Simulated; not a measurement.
Take TlBr in the CsCl type structure (space group Pm-3m, No. 221; a = 4.0532 Å) as the base. Axes: x, y, z lie along the cube axes.

The values are results of Kohn–Sham DFT with the PBE functional, run with PAW and 420 eV plane waves, scalar-relativistic without spin-orbit coupling, not measurements.

Before the change:

- Shortest interatomic distance: 3.510 Å
- Band gap: 1.99 eV
- Smallest direct gap: 1.99 eV

The change: the cell is compressed by 0.50 % along z with no lateral relaxation, atoms relaxed at fixed cell.

Predict the new stress, shortest interatomic distance, band gap and smallest direct gap.

The stress (xx, yy, zz, yz, xz, xy; compression positive) comes out as (0.05, 0.05, 0.17, 0.00, 0.00, 0.00) GPa; the shortest interatomic distance shrinks by 0.006 Å, from 3.510 Å to 3.504 Å; the band gap falls by 0.035 eV, from 1.99 eV to 1.96 eV; the smallest direct gap drops by 0.02 eV to 1.97 eV.

Spin-orbit coupling, missing from the scalar runs, can matter with Tl. The cells carry an imposed strain or load. No phonon test of stability was made.
